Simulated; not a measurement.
Electronic density of states of amorphous hafnia (Hf₂₇O₅₄), density 8.70 g/cm³, on a 2×2×2 Γ-centred mesh with a Gaussian width of 0.1 eV; energies count from the Fermi level, whose place inside the gap is arbitrary. Cell and mesh are small, so fine structure isn't converged. Calculation: PBE, scalar-relativistic without spin-orbit coupling (plane waves to 420 eV, PAW). Sampling: a 2×2×2 Γ-centred mesh; Fermi-Dirac width 0.02 eV; no spin polarisation. At PBE the levels at the filled edge of the gap are localised (band-tail or defect states), and the nearest spread-out levels lie 4.0 eV apart at the zone centre.

The cell was made by melting and quenching with the CHGNet potential and then relaxed with DFT. O atoms were pushed apart under 1.9 Å during the dynamics, to hinder bonds among them. The hot cell started wider than the set density and was brought back towards it in steps. It is the lowest in DFT energy of 4 quenches. It is a model cell: composition and starting density were chosen by hand, and all elements were melted together. No dispersion term was used. Its density started from a set value of 8.70 and ended at 8.70 g/cm³. The simulated quench (nominally 240 K/ps over its main leg) is rapid and tends to freeze in more defects than a deposited or slowly cooled glass has. Values belong to this one cell and scatter from quench to quench. The volume was held where the preparation left it and the shape relaxed, at a PBE pressure of -3.6 GPa (tension). Stress components on the final sampling reach 4.7 GPa. Cycles of charging lowered its energy after that relaxation.

(E - EF (eV), states/(eV atom)): (-12.00, 1.80); (-11.90, 1.81); (-11.80, 1.01); (-11.70, 0.14); (-11.60, 0.00); (-11.50, 0.00); (-11.40, 0.00); (-11.30, 0.00); (-11.20, 0.00); (-11.10, 0.00); (-11.00, 0.00); (-10.90, 0.00); (-10.80, 0.00); (-10.70, 0.00); (-10.60, 0.00); (-10.50, 0.00); (-10.40, 0.00); (-10.30, 0.00); (-10.20, 0.00); (-10.10, 0.00); (-10.00, 0.00); (-9.90, 0.00); (-9.80, 0.00); (-9.70, 0.00); (-9.60, 0.00); (-9.50, 0.00); (-9.40, 0.00); (-9.30, 0.00); (-9.20, 0.00); (-9.10, 0.00); (-9.00, 0.00); (-8.90, 0.00); (-8.80, 0.00); (-8.70, 0.00); (-8.60, 0.00); (-8.50, 0.00); (-8.40, 0.00); (-8.30, 0.00); (-8.20, 0.00); (-8.10, 0.00); (-8.00, 0.00); (-7.90, 0.00); (-7.80, 0.00); (-7.70, 0.00); (-7.60, 0.00); (-7.50, 0.00); (-7.40, 0.00); (-7.30, 0.04); (-7.20, 0.15); (-7.10, 0.26); (-7.00, 0.37); (-6.90, 0.43); (-6.80, 0.45); (-6.70, 0.50); (-6.60, 0.54); (-6.50, 0.58); (-6.40, 0.63); (-6.30, 0.61); (-6.20, 0.70); (-6.10, 0.76); (-6.00, 0.78); (-5.90, 0.83); (-5.80, 0.87); (-5.70, 0.88); (-5.60, 0.86); (-5.50, 0.86); (-5.40, 0.84); (-5.30, 0.76); (-5.20, 0.78); (-5.10, 0.82); (-5.00, 0.83); (-4.90, 0.83); (-4.80, 0.83); (-4.70, 0.83); (-4.60, 0.86); (-4.50, 0.86); (-4.40, 0.87); (-4.30, 0.84); (-4.20, 0.86); (-4.10, 0.92); (-4.00, 0.89); (-3.90, 0.91); (-3.80, 0.94); (-3.70, 0.94); (-3.60, 0.93); (-3.50, 0.98); (-3.40, 1.05); (-3.30, 1.07); (-3.20, 1.01); (-3.10, 0.96); (-3.00, 0.93); (-2.90, 0.90); (-2.80, 0.88); (-2.70, 0.88); (-2.60, 0.79); (-2.50, 0.68); (-2.40, 0.60); (-2.30, 0.50); (-2.20, 0.44); (-2.10, 0.31); (-2.00, 0.14); (-1.90, 0.22); (-1.80, 0.19); (-1.70, 0.04); (-1.60, 0.00); (-1.50, 0.00); (-1.40, 0.00); (-1.30, 0.00); (-1.20, 0.00); (-1.10, 0.00); (-1.00, 0.00); (-0.90, 0.00); (-0.80, 0.00); (-0.70, 0.00); (-0.60, 0.00); (-0.50, 0.00); (-0.40, 0.00); (-0.30, 0.00); (-0.20, 0.00); (-0.10, 0.00); (0.00, 0.00); (0.10, 0.00); (0.20, 0.00); (0.30, 0.00); (0.40, 0.00); (0.50, 0.00); (0.60, 0.00); (0.70, 0.00); (0.80, 0.00); (0.90, 0.00); (1.00, 0.00); (1.10, 0.00); (1.20, 0.00); (1.30, 0.00); (1.40, 0.00); (1.50, 0.00); (1.60, 0.00); (1.70, 0.03); (1.80, 0.10); (1.90, 0.13); (2.00, 0.16); (2.10, 0.18); (2.20, 0.25); (2.30, 0.44); (2.40, 0.61); (2.50, 0.61); (2.60, 0.59); (2.70, 0.67); (2.80, 0.72); (2.90, 0.68); (3.00, 0.65); (3.10, 0.67); (3.20, 0.68); (3.30, 0.66); (3.40, 0.71); (3.50, 0.74); (3.60, 0.73); (3.70, 0.77); (3.80, 0.83); (3.90, 0.80); (4.00, 0.75); (4.10, 0.72); (4.20, 0.71); (4.30, 0.73); (4.40, 0.73); (4.50, 0.71); (4.60, 0.66)

The level gap on this mesh is 3.60 eV; the broadening fills part of it in the curve.
